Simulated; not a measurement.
Subject: the formation energy of MgO (distorted rock salt, I4/mmm) from the elements. Reaction: Mg (hcp) + 1/2 O2 (gas) → MgO (distorted rock salt). The sign is products less reactants. The value is per atom of the solid.

MgO (distorted rock salt, I4/mmm), 4 atoms in the cell, strained: lattice held at the given values, k-point mesh 10×10×7 on the run's own vectors.
```yaml
crystal:
  lattice:
    - [2.96843, 0.00000, 0.00000]
    - [0.00000, 2.96843, 0.00000]
    - [0.00000, 0.00000, 4.22138]
  atoms:
    - { symbol: Mg, position: [0.00000, 0.00000, 0.00000] }
    - { symbol: O, position: [0.50000, 0.50000, 0.00000] }
    - { symbol: O, position: [0.00000, 0.00000, 0.50000] }
    - { symbol: Mg, position: [0.50000, 0.50000, 0.50000] }
```

Mg (hcp, P6₃/mmc), 2 atoms in the cell, k-point mesh 24×24×12 on the run's own vectors. Conventional cell: a = b = 3.195 Å, c = 5.197 Å, α = β = 90.00°, γ = 120.00°.

An isolated O2 molecule (triplet) in a box of 11 × 11 × 13 Å.

Computed with an electronic-structure code (plane waves, PAW), the program's default PAW set, cutoff 420 eV, 500 eV for r2SCAN. The structures are at rest with PBE, within the held lattices; other levels are single points on them. HSE06 runs on coarser k-point meshes, mended by the PBE difference between the two meshes. Some cells are metallic or hold partly filled levels, where a hybrid on a coarse mesh is less sure. Neutral cells; Fermi-Dirac smearing of at most 0.10 eV in the solids, energies taken to zero width. The lattices are those relaxed with PBE or held as stated, so at other levels the solids can be strained, which adds to the spread. A dispersion term (D3(BJ), or D4 for r2SCAN) was computed beside these levels and is taken off wherever the name lacks it. No zero-point or thermal terms.

Q: Estimate the value that r2SCAN returns for this input.

A: -2.97 eV/atom, for Mg (hcp) + 1/2 O2 (gas) → MgO (distorted rock salt).

Q: How does the value move with the functional?

A: 
```csv
Level,value (eV/atom),less r2SCAN
HSE06,-2.81,0.16
```

The levels span 0.16 eV/atom, from r2SCAN (-2.97) to HSE06 (-2.81).

The program is a quantum-chemistry and plane-wave code.
